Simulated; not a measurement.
Take MoSe$_{2}$ in the 2H-MoS2 type structure (space group P6_3/mmc, No. 194; a = 3.3054 Å, c = 13.0957 Å; layered, stacked along the Cartesian z axis) as the base. Axes: x lies along a and z along c of the hexagonal cell.

Computed with r2SCAN+rVV10/PAW, without spin-orbit coupling.

Strains are applied to the cell and any free atomic positions relax; under biaxial strain the out-of-plane vector relaxes too.

One change was made to it. Results:

| quantity | base | after |
|---|---|---|
| volume per atom | 20.65 Å³ | 19.58 Å³ |
| band gap | 0.98 eV | 1.11 eV |
| width of the top valence band | 1.38 eV | 1.13 eV |
| gap character | indirect, Γ → k = (0.182, 0.182, 0) in the run's primitive reciprocal basis | indirect, K → k = (0.182, 0.364, 0) in the run's primitive reciprocal basis |

Task: Which of these changes matches the shifts?
A) biaxial strain +1.12 %, plane normal [001], relaxed out of plane
B) biaxial strain −3.43 %, plane normal [001], relaxed out of plane
C) isotropic strain −2.91 %

Result: B, biaxial strain −3.43 %, plane normal [001], relaxed out of plane. For comparison, the band gap in the other runs: isotropic strain −2.91 % gives 0.86 eV; biaxial strain +1.12 %, plane normal [001], relaxed out of plane gives 0.94 eV.

Stability against distortions was not tested.
